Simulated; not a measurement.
# Si (diamond structure), cut as [100] wire, round, 1.05 nm across, 3 periods a cell, H-ended

Cell contents Si69H48 (117 atoms). Periodic boundary conditions, with empty space along the open directions.

The numbers are results of PBE, support functions at accuracy medium on the grid of 420 eV (PAW), not measurements.

Basis: localised support functions (accuracy medium) on a full density matrix. k-points: zone centre alone; occupations: fixed; spin polarisation not allowed. No spin-orbit coupling.

 The period along the axis is held at the bulk value.

The change of bonding against the cut is none. The number of neighbours within 2.829 Å (ending not counted) comes out as 2 for 6 atoms, 3 for 36 atoms, 4 for 27 atoms and the mean Si-Si distance (least to greatest) is 2.368 Å (2.332 to 2.439). The cost of relaxation and final run is roughly 0.4 core-hours.
